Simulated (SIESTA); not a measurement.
## Several settings converged on a (001) slab of Ru (cut from a parent of space group no. 194; 4 atoms in the cell)

```
CELL_PARAMETERS angstrom
      2.70187     0.00000     0.00000
     -1.35093     2.33989     0.00000
      0.00000     0.00000    20.40070
ATOMIC_POSITIONS crystal
  Ru 0.66667 0.33333 0.34313
  Ru 0.33333 0.66667 0.44771
  Ru 0.66667 0.33333 0.55229
  Ru 0.33333 0.66667 0.65687
```

Base method: SIESTA with GGA PBE, numerical atomic orbitals DZP, PseudoDojo PBE standard norm-conserving potentials (rewritten from UPF to PSML).

Base settings: XC.functional = GGA; XC.authors = PBE; potentials = PseudoDojo PBE standard; PAO.BasisSize = DZP; PAO.EnergyShift = 0.01 Ry; MeshCutoff = 400 Ry; kgrid.MonkhorstPack = 6 6 1; OccupationFunction = FD; ElectronicTemperature = 1160.45 K; MaxSCFIterations = 150.

Core times come from one kind of shared machine, to one figure; runs under 30 s give none.

**The vacuum**

The mesh stays at the base's, so the ladder's end is converged at best in this setting alone.

Only quantities that move along the ladder and can be compared are tabulated; forces are left out, as grid noise moves with the cell.

| vacuum between outermost atoms (Å) | free energy less the last step's (meV/atom) | core time / last (rough) |
|---|---|---|
| 3.0 | -364.45 | 0.9 |
| 5.0 | -16.06 | 0.7 |
| 7.0 | 0.11 | 0.6 |
| 14.0 | -0.09 | 1 |
| 30.0 | 0.00 | 1 |

Smallest vacuum between outermost atoms (Å) that holds the free energy within 2 meV/atom of the last step, with all finer ones: 7.0; the step before is off by 16 meV/atom.

**The k-point mesh**

Only quantities that move along the ladder and can be compared are tabulated.

```csv
kgrid.MonkhorstPack,free energy less the last step's (meV/atom),largest difference of a force vector from the last step's (eV/Å),core time / last (rough)
3 3 1,666.36,0.878,0.4
5 5 1,-68.59,0.189,0.1
6 6 1,16.85,0.197,0.3
9 9 1,1.26,0.149,0.2
36 36 1,0.00,0.000,1
```

Coarsest kgrid.MonkhorstPack that holds the free energy within 5 meV/atom of the last step, with all finer ones: 9 9 1, at about 0.2 of the last step's time; the step before is off by 17 meV/atom.

Coarsest kgrid.MonkhorstPack that holds the forces within 0.02 eV/Å: not settled: the last two steps still differ by 0.15 eV/Å, over half the tolerance, so the ladder does not show it.

**The cutoff of the real-space grid**

The mesh stays at the base's, so the ladder's end is converged at best in this setting alone.

Only quantities that move along the ladder and can be compared are tabulated.

```tsv
MeshCutoff	free energy less the last step's (meV/atom)	largest difference of a force vector from the last step's (eV/Å)	core time / last (rough)
200 Ry (202 Ry used)	-5.04	0.003	–
280 Ry (291 Ry used)	-1.79	0.018	0.3
400 Ry (415 Ry used)	-0.57	0.012	0.6
480 Ry (484 Ry used)	-0.26	0.013	0.5
800 Ry (808 Ry used)	0.00	0.000	1
```

Coarsest MeshCutoff that holds the forces within 0.01 eV/Å: not settled: the last two steps still differ by 0.013 eV/Å, over half the tolerance, so the ladder does not show it.

Coarsest MeshCutoff that holds the free energy within 2 meV/atom of the last step, with all finer ones: 280 Ry (291 Ry used), at about 0.3 of the last step's time; the step before is off by 5.0 meV/atom.

On the base run: the starting cell has typed, rounded lattice constants, without a prior relaxation at this level. The slab is cut from that crystal, and its faces are unrelaxed. Its lattice was rescaled by up to half a per cent. Spin polarisation is off. Values carry the incompleteness of an atom-centred basis. Without a gap this mesh is coarse (it stands for a supercell whose shortest in-plane vector is 16 Å).
